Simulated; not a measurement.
# Worked example: self-consistent single point of VCu3Se4 (P-43m, 8 atoms in the cell) in the unnamed code

Method of the run: HSE06, default PAW files made with PBE (plane waves; the unnamed code).

Input as run:

Unnamed-code input:
```yaml
# VCu3Se4
crystal:
  lattice:
    - [5.52889600, 0.00000000, 0.00000000]
    - [0.00000000, 5.52889600, 0.00000000]
    - [0.00000000, 0.00000000, 5.52889600]
  atoms:
    - { symbol: V, position_ang: [0.00000000, 0.00000000, 0.00000000] }
    - { symbol: Cu, position_ang: [0.00000000, 2.76444800, 0.00000000] }
    - { symbol: Cu, position_ang: [2.76444800, 0.00000000, 0.00000000] }
    - { symbol: Cu, position_ang: [0.00000000, 0.00000000, 2.76444800] }
    - { symbol: Se, position_ang: [1.34540155, 1.34540155, 1.34540155] }
    - { symbol: Se, position_ang: [1.34540155, 4.18349445, 4.18349445] }
    - { symbol: Se, position_ang: [4.18349445, 4.18349445, 1.34540155] }
    - { symbol: Se, position_ang: [4.18349445, 1.34540155, 4.18349445] }
basis:
  ecutwfc: 420.0
kpoints:
  mp_grid:
    grid: [3, 3, 3]
hamiltonian:
  xc: hse06
  pseudopotentials:
    kind: paw
scf:
  occupations:
    method: fixed
output:
  forces: true
  eigenvalues: true
  stress: true
```

Log, with long lists cut:

```
WARN output.stress: scf.convergence.dr2_threshold = 1e-7 eV (the SCF's general default) is looser than the 8e-10 eV advised for a printed stress (1e-10 eV for …
WARN output.stress: scf.exx.energy_threshold = 1e-6 eV is looser than the 8e-8 eV advised for a stress under a hybrid functional (1e-8 eV for each atom of the …
WARN dft: RAYON_NUM_THREADS=1 ignored (pool sized by the plan → 1); use --threads N
Pseudopotentials: kind: paw
Pseudopotential: V, paw, valence charge 13
Pseudopotential: Cu, paw, valence charge 19
Pseudopotential: Se, paw, valence charge 16
davidson cushion auto → on  (no smearing: the cushion is to keep the highest requested band from converging to the state above it …
Crystal: 8 atoms, lattice volume = 169.011 Å³
Basis set: ecut = 420 eV, 3287 PW (Γ), exchange–correlation on 80×80×80 points (8 copies of the dense FFT grid, shifted against one another)
Bands: 81, of which v1, the nominal top of the filled ones, is band 67 counted from 1 (66 counted from 0)
Symmetry: 24 space group operations
Space group: P-43m (ITA 215), of the structure as read, at distance tolerance 5.5e-5 Å
k-points: 4 of 27 (time reversal used)
PAW frozen core: V, regenerated for the run's functional, and the local potential with it
PAW frozen core: Cu, regenerated for the run's functional, and the local potential with it
PAW frozen core: Se, regenerated for the run's functional, and the local potential with it
Initial density: superposition of atomic densities (neutral atoms: chi_scale 0, normalization atom), corrected by the library's trained network
Initial wavefunctions: pseudopotential atomic-orbital guess
Eigensolver: davidson
Functional: x = pbe(κ = 0.804, μ = 0.2195149727645171), c = pbe(β = 0.06672455060314922), warm-up for x = pbe(κ = 0.804, μ = 0.2195149727645171) + 0.25 (exact − pbe) at short range (hse, ω = 0.20786987370883472 Å⁻¹), c = pbe(β = [...]
   [... inner SCF lines left out ...]
SCF 1 stopped early in 6 iterations: F = -44668.074146 eV  dr2 = 7.41e-6
Functional: x = pbe(κ = 0.804, μ = 0.2195149727645171) + 0.25 (exact − pbe) at short range (hse, ω = 0.20786987370883472 Å⁻¹), c = pbe(β = 0.06672455060314922); HSE06 as pw.x's `hse` composes it (authors' and Libxc's form: `xc: wpbeh`)
Exchange kernel: α = 0.2500, screened, ω = 0.2079 Å⁻¹, Wigner–Seitz truncation, v(0) = 1037.7594 eV·Å³, q-mesh 3×3×3, nearest image of the exchange supercell L = 16.59 Å, pair-density grid 25×25×25, without the augmentation charges, whose exchange [...]
SCF 2 stopped early in 14 iterations: F = -44670.146019 eV  dr2 = 3.63e-6
hybrid outer 1: dexx = +6.697e-2 eV, tail = 6.72e-4 eV
Exchange kernel: α = 0.2500, screened, ω = 0.2079 Å⁻¹, Wigner–Seitz truncation, v(0) = 1037.7594 eV·Å³, q-mesh 3×3×3, nearest image of the exchange supercell L = 16.59 Å, pair-density grid 25×25×25, without the augmentation charges, whose exchange [...]
SCF 3 converged in 7 iterations: F = -44670.145673 eV  dr2 = 3.31e-9
hybrid outer 2: dexx = +4.486e-6 eV, tail = 2.51e-7 eV, Δε = 6.48e-3 eV (about 2.33e-4 eV left of the loop's levels), ΔF = 1.11e-2 eV/Å (tail 1.84e-3)
Exchange kernel: α = 0.2500, screened, ω = 0.2079 Å⁻¹, Wigner–Seitz truncation, v(0) = 1037.7594 eV·Å³, q-mesh 3×3×3, nearest image of the exchange supercell L = 16.59 Å, pair-density grid 25×25×25, without the augmentation charges, whose exchange [...]
SCF 4 converged in 3 iterations: F = -44670.145672 eV  dr2 = 5.27e-9
hybrid outer 3: dexx = +9.465e-9 eV, tail = 1.34e-8 eV, Δε = 2.72e-4 eV (about 9.03e-5 eV left of the loop's levels), ΔF = 5.95e-5 eV/Å (tail 3.01e-4)
hybrid SCF converged: 3 outer / 24 inner (+6 warm-up), last move |dexx| = 9.47e-9 eV, tail = 1.34e-8 eV
Stability not checked (fock_operator)
Free energy (F): -44670.145672 eV
Frozen-core exchange: fock
Harris-Foulkes:  -44670.145672 eV  (|F-HF|=5.04e-9)
Internal energy: -44670.145672 eV  (E = F + TS)
E sigma→0 (E₀):  -44670.145672 eV
Fermi energy:    7.731591 eV
--- Per-component energies (eV) ---
  E_band       = -3662.376696
  E_kinetic    = 1712.627492
  E_local      = -29765.928243  (includes V_loc(G=0)·N_el)
  E_nonlocal   = -1221.540908
  E_hartree    = 13847.110422
  E_xc         = -653.965059
  E_vxc        = -720.374589  (∫ρ·V_xc dr)
  E_exx        = -647.048738  (= α·E_x^exact, valence–valence)
  E_paw        = -13288.420286  (= ΣΔE_a)
  E_vpaw       = -67.287328  (= ΣTr[D̂ρ^β])
  E_aug_tail   = -0.001142  (compensation charges beyond the density's cutoff)
  E_ewald      = -14647.838833
  E_core_change = -5.140389  (= ΣΔE_core)
  E_smearing   = -0.000000  (= −TS)
  E_closure    = 0.000011  (closes the sum)
  Σ components = -44670.145672   (vs F -44670.145672, Δ=0.00e0)
--- Forces (eV/Å), atoms counted from 1 ---
  atom   1  V     -0.00000000     0.00000000     0.00000000
  atom   2  Cu     0.00000000    -0.00000000     0.00000000
  atom   3  Cu     0.00000000     0.00000000    -0.00000000
  atom   4  Cu     0.00000000     0.00000000     0.00000000
  atom   5  Se    -0.03919194    -0.03919194    -0.03919194
  atom   6  Se    -0.03919194     0.03919194     0.03919194
  atom   7  Se     0.03919194     0.03919194    -0.03919194
  atom   8  Se     0.03919194    -0.03919194     0.03919194
  max |Σ_I F_I| component: 6.94e-18 eV/Å
--- Stress (GPa, compression-positive) ---
        2.558803       0.000000       0.000000
       -0.000000       2.558803      -0.000000
        0.000000      -0.000000       2.558803
  P = ⅓ Tr σ = 2.5588 GPa (25.588 kbar)
  The stress holds the Pulay correction. Without it, at fixed plane waves, as pw.x and ABINIT print it: P = 2.4571 GPa
--- Band table (eV) ---
  k-point 0: bands = ["-109.4208", "-109.4207", "-109.4207", "-65.2825", "-65.2825", "-65.2825", "-65.2140", "-65.2140", "-65.2140", "-65.2138", "-65.2138", "-65.2138", "-61.3641", "-43.0311", "-43.0311", "-43.0311", "-43.0283", "-43.0280", [...]
  k-point 1: bands = ["-109.4207", "-109.4207", "-109.4207", "-65.2825", "-65.2825", "-65.2825", "-65.2140", "-65.2140", "-65.2140", "-65.2138", "-65.2138", "-65.2138", "-61.3640", "-43.0313", "-43.0311", "-43.0311", "-43.0282", "-43.0278", [...]
  k-point 2: bands = ["-109.4207", "-109.4207", "-109.4207", "-65.2825", "-65.2825", "-65.2825", "-65.2141", "-65.2140", "-65.2139", "-65.2139", "-65.2138", "-65.2138", "-61.3640", "-43.0312", "-43.0312", "-43.0311", "-43.0281", "-43.0277", [...]
  k-point 3: bands = ["-109.4207", "-109.4207", "-109.4207", "-65.2825", "-65.2825", "-65.2825", "-65.2141", "-65.2141", "-65.2140", "-65.2139", "-65.2138", "-65.2138", "-61.3639", "-43.0312", "-43.0312", "-43.0312", "-43.0280", "-43.0276", [...]
```

The run converged, with 30 iterations in all over 4 SCF loops.

The starting cell comes from a database of computed structures (which also holds hypothetical and non-ambient phases and stackings), without a prior relaxation at this level. Its lattice was rescaled by a random factor within 2.5 % of one. The unnamed code's pressure includes its estimate of the finite-basis (Pulay) stress. The levels on this 3×3×3 mesh give a gap of 2.30 eV. Another mesh or the band path of this cell gives a smaller one, so this gap is not converged in the mesh.

Cost on one core of a shared machine: roughly 3 min.
